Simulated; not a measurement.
# By hand: energy of one form of Si36CO74 over another

Consider the energy of one form of Si36CO74 over another. The value is E(A) − E(B), in meV per atom. Both cells are the same silica framework with a carbon dioxide molecule inside, and differ mainly in how the molecule lies. In B, symmetry holds the molecule along c, so B may be a saddle rather than a minimum.

A: Si36CO74 (C2/m), 111 atoms in the cell; this is a structure built by hand that this text hasn't matched to a measured one. Conventional cell: a = 23.698 Å, b = 13.666 Å, c = 14.890 Å, α = γ = 90.00°, β = 90.01°.

B: Si36CO74 (P-3m1), 111 atoms in the cell; this is a structure built by hand that this text hasn't matched to a measured one. Conventional cell: a = b = 13.671 Å, c = 14.890 Å, α = β = 90.00°, γ = 120.00°.

The program with PAW potentials; structures come from PBE+D3(BJ) relaxations, nuclei static, no net charge. The program runs with its default PAW set. Other levels take these structures. The lattices are those relaxed with PBE+D3(BJ), so at other levels the solids can be strained. Larger cells are relaxed from a start prepared with the learned potential CHGNet, on a coarser mesh till forces fall under 0.03 eV/Å, which some starts already meet. The PAW files were made for PBE and serve at the other functionals too. Space groups of crystals are read within 0.01 Å.

Total energies of the cells in eV, at zero smearing width. They compare only within one column; the weights balance every element.

```tsv
cell	atoms	weight	r2SCAN+D4
A: Si36CO74 (C2/m)	111	+1	-65473.39491
B: Si36CO74 (P-3m1)	111	−1	-65473.15678
```

r2SCAN+D4: (-65473.39491) − (-65473.15678) = -0.238 eV; dividing by 111 atoms gives -2 meV/atom.
